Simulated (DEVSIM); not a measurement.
Structure: Pt/Ta2O5/SiO2/n-Si capacitor, at 400 K.

```csv
layer (left to right),material,thickness (nm),Nd (cm⁻³)
1,Ta2O5,5.90,-
2,SiO2,0.620,-
3,Si,2300,6.4e16
```

Metal gate on the left, work function 5.6 eV. Fixed charge at the semiconductor interface 4.7e11 cm⁻² (in units of +e); no interface traps.

Constants are typed, rounded textbook-type inputs, not results; the design itself was drawn at random and stands for no fabricated device. Values at 300 K; Nc and Nv go as T^1.5, mobilities as T to minus their exponent, the gap by Varshni's rule with the affinity fixed.

```tsv
parameter	Ta2O5	SiO2	Si
gap (eV)	4.4	9	1.124
affinity (eV)	3.3	0.9	4.05
permittivity	24	3.9	11.7
Nc (cm⁻³)	-	-	2.86e19
Nv (cm⁻³)	-	-	3.1e19
Varshni α (eV/K)	-	-	0.000473
Varshni β (K)	-	-	636
```

Simulated with DEVSIM: 1D Poisson equation in equilibrium, Boltzmann statistics, complete ionisation; no quantum confinement or tunnelling. Metal contacts follow the ideal Schottky-Mott rule: no Fermi-level pinning, no interface dipoles.

The temperature was swept, all else fixed.

```
temperature (K)  minimum of the low-frequency capacitance (μF/cm²)  flat-band voltage (V)  threshold voltage (band bending 2φF) (V)
---------------  -------------------------------------------------  ---------------------  ----------------------------------------
250                                                         0.0832                   1.39                                      0.44
300                                                         0.0866                   1.36                                      0.49
350                                                         0.0951                   1.32                                      0.54
400                                                          0.103                   1.29                                      0.59
450                                                          0.115                   1.26                                      0.65
500                                                          0.132                   1.22                                      0.70
```

From the first row to the last the minimum of the low-frequency capacitance goes from 0.0832 to 0.132. From the first row to the last the flat-band voltage goes from 1.39 to 1.22.
